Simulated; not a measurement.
The reference is ZnS in the wurtzite structure (space group P6_3mc, No. 186).

```
CELL_PARAMETERS angstrom
      3.84511     0.00000     0.00000
     -1.92255     3.32996     0.00000
      0.00000     0.00000     6.30566
ATOMIC_POSITIONS crystal
  Zn 0.66667 0.33333 0.99985
  Zn 0.33333 0.66667 0.49985
  S  0.66667 0.33333 0.62535
  S  0.33333 0.66667 0.12535
```

Cartesian axes are those of the cell as printed.

All numbers come from PBE (PAW; 420 eV plane waves; no spin-orbit coupling).

Strains are applied to the cell and any free atomic positions relax; under biaxial strain the out-of-plane vector relaxes too.

One change was made to it. Results:

```csv
quantity,base,after
band gap,2.08 eV,1.85 eV
"pressure (mean of the normal stresses, compression positive)",0.00 GPa,-2.06 GPa
"valence-band top at Γ (three highest levels, from the VBM)","0.00, 0.00, -0.07 eV","0.00, 0.00, -0.22 eV"
gap character,direct at Γ,direct at Γ
```

Task: Which of these changes matches the shifts?
A) uniaxial strain ε_zz = +3.20 %
B) isotropic strain +1.38 %
C) uniaxial strain ε_xx = +2.68 %
D) biaxial strain −1.34 %, plane normal [001], relaxed out of plane
E) isotropic strain +2.93 %

Result: A, uniaxial strain ε_zz = +3.20 %. For comparison, the band gap in the other runs: biaxial strain −1.34 %, plane normal [001], relaxed out of plane gives 2.09 eV; uniaxial strain ε_xx = +2.68 % gives 1.94 eV; isotropic strain +1.38 % gives 1.90 eV; isotropic strain +2.93 % gives 1.71 eV.

Stability against distortions was not tested. k-point labels follow each cell's own Brillouin zone.
